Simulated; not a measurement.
## PbO2: pressure series

The reference is PbO2 in the rutile structure (space group P4_2/mnm, No. 136; a = 5.082 Å, c = 3.444 Å).

Cell and atoms are relaxed at each pressure.

Calculations: PBE (plane waves to 420 eV, PAW, spin-orbit coupling left out).

```
P (GPa)  V (Å³/atom)
-------  -----------
-2.00         15.118
-1.00         14.963
0.30          14.779
0.70          14.725
1.50          14.622
2.99          14.441
5.00          14.220
7.49          13.971
10.00         13.745
```

Question: Fit a third-order Birch–Murnaghan equation of state.

Answer: Least squares on P(V) = (3B₀/2)[(V₀/V)^(7/3) − (V₀/V)^(5/3)]·[1 + (3/4)(B₀′ − 4)((V₀/V)^(2/3) − 1)] gives V₀ = 14.82 Å³/atom, B₀ = 107 GPa and B₀′ = 5.8.

Load acts through the strain it causes; cell and atoms are relaxed under it. No phonon test of stability was made. Competing high-pressure phases were not computed. All final runs are without spin polarisation.

The program is a first-principles code.
